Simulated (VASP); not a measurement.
# Ag2O: transverse stress against strain

Ag2O (cuprite, Pn-3m, 17.366 Å³/atom and stress up to 0.19 GPa in the relaxed cell, cube axes along x, y and z) under an equal strain ε along x and y, with z held. PBEsol in VASP (plane waves, PAW), 600 eV, 8×8×8 Γ-centred mesh, Methfessel-Paxton smearing 0.10 eV; ions are relaxed, or left where forces stay under 0.02 eV/Å, within the symmetry of each cell. Stress is positive for a compressed cell.

Here s stands for strain and y for stress zz.

```
strain (%)  stress zz (GPa)
----------  ---------------
-3.00                     ?
-1.50                  2.66
-1.00                  1.65
-0.50                  0.70
0.00                  -0.19
0.50                  -1.03
1.00                  -1.82
1.50                  -2.55
```

Fit y of the 7 rows that show it with a straight line. Means: s 0, y -0.083. About the means, the sum of products is -12.150 and the sum of squares of s is 7.0000; the slope is their ratio. Least squares gives y = -0.083 - 1.7357·s. Residuals (row less fit): 0.139, -0.003, -0.085, -0.107, -0.079, -0.001, 0.137; standard error 0.112 (degrees of freedom: 5). The slope gives the elastic constant 2C12 = 174 ± 4 GPa (± standard error of the fit, which holds the terms cut off).

Task: Predict the withheld y at s = -3.00 from the fit, and compare with the calculation.

Result: y = -0.083 - 1.7357 × (-3.0) = 5.124 GPa. The calculation gives 6.09 GPa, 0.966 GPa above the prediction (11.2 % of the range of y in the table). The row lies outside the fitted rows, so this is an extrapolation. From the scatter of the fitted rows alone, a prediction at this place has a standard error of 0.175 GPa, so the miss is 5.5 times that.

A polynomial of degree 2 through the 12 other runs of the series gives 6.02 there, so most of the miss is curvature that the fit leaves out. This level leaves no gap over 0.05 eV at strain -1.50, -1.00, -0.50, 0.00, 0.50, 1.00, 1.50 %. The primitive cell can neither tilt nor turn polar against its symmetry, as such crystals can under strain. Rows are the converged runs of the series near zero and its far end, less any whose ions stayed unrelaxed beside relaxed ones; series whose fitted rows scatter by over a few per cent of the range, as at a crossing or softening among them, aren't shown in this form. Most that stay on the fit to the last digits aren't either.
